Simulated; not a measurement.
## Unnamed-code run on BiSbPd2 (P-6m2, 4 atoms in the cell): self-consistent single point

Method of the run: PBEsol, PAW files made with PBE (plane waves; the unnamed code).

Input:

Unnamed-code input:
```yaml
crystal:
  lattice:
    - [4.134362, 0.000000, 0.000000]
    - [-2.067181, 3.580462, 0.000000]
    - [0.000000, 0.000000, 5.616790]
  atoms:
    - { symbol: Sb, position: [0.666667, 0.333333, 0.000000] }
    - { symbol: Bi, position: [0.000000, 0.000000, 0.500000] }
    - { symbol: Pd, position: [0.333333, 0.666667, 0.756510] }
    - { symbol: Pd, position: [0.333333, 0.666667, 0.243490] }
basis:
  ecutwfc: 420.0
kpoints:
  mp_grid:
    grid: [6, 6, 4]
hamiltonian:
  xc: pbesol
  pseudopotentials:
    paw: { folder: ./paw }
    kind: paw
scf:
  occupations:
    method: fermi_dirac
    width: 0.1
output:
  forces: true
  eigenvalues: true
  stress: true
```

The program printed (abridged):

```
WARN the atoms were moved onto the symmetric positions of the space group found under crystal.symmetry.tolerance 1.0e-5 (fractional …
WARN dft: RAYON_NUM_THREADS=1 ignored (pool sized by the plan → 1); use --threads N
Pseudopotentials: kind: paw
Pseudopotential: Sb, paw, valence charge 15
Pseudopotential: Bi, paw, valence charge 15
Pseudopotential: Pd, paw, valence charge 18
Crystal: 4 atoms, lattice volume = 83.145 Å³
Basis set: ecut = 420 eV, 1615 PW (Γ), exchange–correlation on 60×60×80 points (8 copies of the dense FFT grid, shifted against one another)
Bands: 40, of which v1, the nominal top of the filled ones, is band 33 counted from 1 (32 counted from 0)
Symmetry: 12 space group operations
Space group: P-6m2 (ITA 187), of the structure as read, at distance tolerance 4.4e-5 Å
k-points: 21 of 144 (time reversal used)
PAW frozen core: Sb, regenerated for the run's functional, and the local potential with it
PAW frozen core: Bi, regenerated for the run's functional, and the local potential with it
PAW frozen core: Pd, regenerated for the run's functional, and the local potential with it
Initial density: superposition of atomic densities (chi_scale 0.1, normalization cell, long waves kept (reshape's long-wave potential 0.00 eV rms))
Initial wavefunctions: pseudopotential atomic-orbital guess
Eigensolver: davidson
Functional: x = pbesol(κ = 0.804, μ = 0.12345679012345678), c = pbesol(β = 0.046)
SCF iter   1: F=—  HF=-32473.322181 eV  |F-HF|=—  |Δ(HF+E_count)|=         —  Δρ=1.67e-1  dr2=3.35e1  ethr=3.10e-3  ⟨swp⟩=7.3  Hψ=3481  notcnv=0  defer=1
all-band conjugate gradients solve this SCF's bands
preconditioner: auto → Kerker (q_TF=auto, 2.625 Å⁻¹)
SCF iter   2: F=—  HF=-32468.798033 eV  |F-HF|=—  |Δ(HF+E_count)|=    4.52e0  Δρ=6.96e-2  dr2=6.70e0  ethr=3.10e-3  ⟨swp⟩=3.0  Hψ=1878  notcnv=0  defer=4
SCF iter   3: F=—  HF=-32467.648317 eV  |F-HF|=—  |Δ(HF+E_count)|=    1.15e0  Δρ=1.42e-2  dr2=2.98e-1  ethr=3.10e-3  ⟨swp⟩=2.2  Hψ=1364  notcnv=0  defer=9
SCF iter   4: F=—  HF=-32467.582834 eV  |F-HF|=—  |Δ(HF+E_count)|=   6.55e-2  Δρ=2.63e-3  dr2=8.56e-3  ethr=4.52e-4  ⟨swp⟩=2.3  Hψ=1317  notcnv=0  defer=11
SCF iter   5: F=—  HF=-32467.580870 eV  |F-HF|=—  |Δ(HF+E_count)|=   1.96e-3  Δρ=5.97e-4  dr2=5.69e-4  ethr=1.30e-5  ⟨swp⟩=2.0  Hψ=1048  notcnv=0  defer=11
SCF iter   6: F=—  HF=-32467.580816 eV  |F-HF|=—  |Δ(HF+E_count)|=   5.42e-5  Δρ=2.10e-4  dr2=4.56e-5  ethr=8.61e-7  ⟨swp⟩=2.0  Hψ=1345  notcnv=0  defer=11
SCF iter   7: F=—  HF=-32467.580820 eV  |F-HF|=—  |Δ(HF+E_count)|=   4.38e-6  Δρ=7.28e-5  dr2=7.02e-6  ethr=6.92e-8  ⟨swp⟩=2.0  Hψ=1311  notcnv=0  defer=11
SCF iter   8: F=—  HF=-32467.580822 eV  |F-HF|=—  |Δ(HF+E_count)|=   1.26e-6  Δρ=2.72e-5  dr2=7.92e-7  ethr=1.06e-8  ⟨swp⟩=2.0  Hψ=1273  notcnv=0  defer=11
SCF iter   9: F=-32467.580822 eV  HF=-32467.580822 eV  |F-HF|=2.03e-8  |Δ(HF+E_count)|=   5.05e-9  Δρ=6.72e-6  dr2=4.52e-8  ethr=1.52e-10  ⟨swp⟩=8.7  Hψ=3932  notcnv=0
SCF 1 converged in 9 iterations: F = -32467.580822 eV  dr2 = 4.52e-8
SCF converged after 9 iterations
Free energy (F): -32467.580822 eV
Harris-Foulkes:  -32467.580822 eV  (|F-HF|=2.03e-8)
Internal energy: -32467.507832 eV  (E = F + TS)
E sigma→0 (E₀):  -32467.544327 eV
Entropy (-TS):   -0.072990 eV (-18.247 meV/atom)
Fermi energy:    15.348795 eV
--- Per-component energies (eV) ---
  E_band       = -576.558030
  E_kinetic    = 1321.705128
  E_local      = -7281.213113  (includes V_loc(G=0)·N_el)
  E_nonlocal   = 1548.549029
  E_hartree    = 2960.303405
  E_xc         = -526.017500
  E_vxc        = -574.211836  (∫ρ·V_xc dr)
  E_paw        = -22471.473570  (= ΣΔE_a)
  E_vpaw       = -1512.009784  (= ΣTr[D̂ρ^β])
  E_aug_tail   = 0.000759  (compensation charges beyond the density's cutoff)
  E_ewald      = -8020.388669
  E_core_change = 1.026700  (= ΣΔE_core)
  E_smearing   = -0.072990  (= −TS)
  E_closure    = -0.000000  (closes the sum)
  Σ components = -32467.580822   (vs F -32467.580822, Δ=0.00e0)
--- Forces (eV/Å), atoms counted from 1 ---
  atom   1  Sb     0.00000000     0.00000000    -0.00000000
  atom   2  Bi     0.00000000    -0.00000000     0.00000000
  atom   3  Pd     0.00000000    -0.00000000    -0.01085076
  atom   4  Pd    -0.00000000    -0.00000000     0.01085076
  max |Σ_I F_I| component: 4.51e-17 eV/Å
--- Stress (GPa, compression-positive) ---
        2.132606       0.000000       0.000000
       -0.000000       2.132606      -0.000000
        0.000000      -0.000000       2.180357
  P = ⅓ Tr σ = 2.1485 GPa (21.485 kbar)
  The stress holds the Pulay correction. Without it, at fixed plane waves, as pw.x and ABINIT print it: P = 2.1209 GPa
--- Band table (eV; the first three rows and the last of 21) ---
  k-point 0: bands = ["-69.3093", "-69.2942", "-35.1573", "-35.0929", "-35.0929", "-35.0745", "-35.0745", "-34.9691", "-13.7202", "-13.7202", "-13.7177", "-13.7177", "-13.7122", "-7.4444", "-7.4444", "-7.4420", "-7.4420", "-7.4302", "2.6523", [...]
  k-point 1: bands = ["-69.3074", "-69.2961", "-35.1324", "-35.0904", "-35.0904", "-35.0769", "-35.0769", "-34.9945", "-13.7202", "-13.7202", "-13.7177", "-13.7177", "-13.7122", "-7.4446", "-7.4446", "-7.4420", "-7.4420", "-7.4298", "2.8859", [...]
  k-point 2: bands = ["-69.3043", "-69.2992", "-35.0891", "-35.0864", "-35.0864", "-35.0810", "-35.0810", "-35.0383", "-13.7202", "-13.7202", "-13.7177", "-13.7177", "-13.7121", "-7.4448", "-7.4448", "-7.4419", "-7.4419", "-7.4294", "3.2652", [...]
  k-point 20: bands = ["-69.3042", "-69.2991", "-35.0889", "-35.0880", "-35.0875", "-35.0828", "-35.0822", "-35.0380", "-13.7215", "-13.7205", "-13.7140", "-13.7128", "-13.7080", "-7.4499", "-7.4485", "-7.4260", "-7.4240", "-7.4116", "4.2968", [...]
```

The run converged in 9 iterations.

The starting cell comes from a database of computed structures (which also holds hypothetical and non-ambient phases and stackings), without a prior relaxation at this level. Its lattice was rescaled by a random factor within 2.5 % of one. Spin-orbit coupling is off. Spin polarisation is off. The unnamed code's pressure includes its estimate of the finite-basis (Pulay) stress.
